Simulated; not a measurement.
A structure of (Mg,Ti)O alloy cell Mg3TiO4 (rock salt start) off equilibrium:

```yaml
crystal:
  lattice:
    - [0.00000, 4.19002, 4.19002]
    - [4.31853, -0.09012, 4.28014]
    - [4.31853, 4.28014, -0.09012]
  atoms:
    - { symbol: Mg, position: [0.00000, 0.00002, 0.99999] }
    - { symbol: Mg, position: [0.00000, 0.00000, 0.50000] }
    - { symbol: Mg, position: [0.00000, 0.50000, 0.00000] }
    - { symbol: Ti, position: [0.00000, 0.50000, 0.50000] }
    - { symbol: Mg, position: [0.49999, 0.99999, 0.00002] }
    - { symbol: Mg, position: [0.50000, 0.00000, 0.50000] }
    - { symbol: Mg, position: [0.50000, 0.50000, 0.00000] }
    - { symbol: Ti, position: [0.50000, 0.50000, 0.50000] }
    - { symbol: O, position: [0.25495, 0.24505, 0.24505] }
    - { symbol: O, position: [0.25001, 0.23646, 0.76354] }
    - { symbol: O, position: [0.25000, 0.76354, 0.23646] }
    - { symbol: O, position: [0.24505, 0.75495, 0.75495] }
    - { symbol: O, position: [0.75495, 0.24505, 0.24505] }
    - { symbol: O, position: [0.75000, 0.23646, 0.76354] }
    - { symbol: O, position: [0.75001, 0.76354, 0.23646] }
    - { symbol: O, position: [0.74505, 0.75495, 0.75495] }
```

All values below come from PBE (plane waves to 420 eV, PAW). Scalar-relativistic, without spin–orbit coupling; the runs are not spin-polarised. Its k-point mesh 5×5×5, Fermi–Dirac width 0.05 eV.

Question: What forces act on the atoms (eV/Å, in the order given), and what is the pressure?

Answer: 
```tsv
atom	Fx	Fy	Fz
Mg1	0.000	0.000	-0.001
Mg2	0.000	0.000	0.000
Mg3	0.000	0.000	0.000
Ti4	0.000	0.000	0.000
Mg5	-0.001	0.000	0.000
Mg6	0.000	0.000	0.000
Mg7	0.000	0.000	0.000
Ti8	0.000	0.000	0.000
O9	0.350	0.000	0.000
O10	0.000	-0.084	0.084
O11	0.000	0.084	-0.084
O12	-0.350	0.000	0.000
O13	0.350	0.000	0.000
O14	0.000	-0.084	0.084
O15	0.000	0.084	-0.084
O16	-0.350	0.000	0.000
```

Pressure: -1.92 GPa.
